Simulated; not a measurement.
# A computed series for MgO: response to strain

The reference is MgO in the rock salt structure (space group Fm-3m, No. 225; a = 4.2537 Å). Axes: x, y, z lie along the cube axes.

Strains are applied to the cell and any free atomic positions relax.

The values are results of PBE, without spin-orbit coupling, not measurements.

Notes on the quantities. energy relative to the base: free energy F; pressure: mean of the normal stresses, compression positive.

```csv
change,energy relative to the base,band gap,pressure
base,0 meV/atom,4.46 eV,0.01 GPa
tensor shear ε_xy = +1.43 %,+3.5 meV/atom,4.35 eV,0.05 GPa
tensor shear ε_xy = +0.29 %,+0.2 meV/atom,4.44 eV,0.01 GPa
tensor shear ε_xy = +0.86 %,+1.3 meV/atom,4.39 eV,0.02 GPa
tensor shear ε_xy = +0.57 %,+0.6 meV/atom,4.42 eV,0.01 GPa
tensor shear ε_xy = +1.71 %,+5.0 meV/atom,4.32 eV,0.06 GPa
tensor shear ε_xy = +1.14 %,+2.2 meV/atom,4.37 eV,0.03 GPa
```

Whether these cells are dynamically stable was not tested.
